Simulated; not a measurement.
Take CuI in the zinc blende structure (space group F-43m, No. 216) as the base.

```
CELL_PARAMETERS angstrom
      0.00000     3.03891     3.03891
      3.03891     0.00000     3.03891
      3.03891     3.03891     0.00000
ATOMIC_POSITIONS crystal
  I  0.75000 0.75000 0.75000
  Cu 0.00000 0.00000 0.00000
```

Cartesian axes are those of the cell as printed.

The values are results of DFT with PBE, PAW potentials and a 420 eV plane-wave cutoff, scalar-relativistic without spin-orbit coupling, earlier PAW set, not measurements.

Base values:

```
Item                             Value
-----------------------------  -------
Shortest interatomic distance  2.632 Å
Band gap                       1.10 eV
```

Perturbation: a pure shear with ε_xz = ε_zx = -0.0327; the atoms relax in the strained cell.

Question: What does the calculation give for the shortest interatomic distance, band gap, stress and largest internal atomic displacement after the change?

Answer: The shortest interatomic distance decreases by 0.007 Å (2.632 Å → 2.625 Å); the band gap drops by 0.07 eV, from 1.10 eV to 1.03 eV; the stress (xx, yy, zz, yz, xz, xy; compression positive) amounts to (0.02, 0.01, 0.02, 0.00, 1.44, 0.00) GPa; the largest internal atomic displacement is 0.042 Å.

Spin-orbit coupling, missing from the scalar runs, can matter with I. Whether these cells are dynamically stable was not tested. The final runs are not spin-polarised.
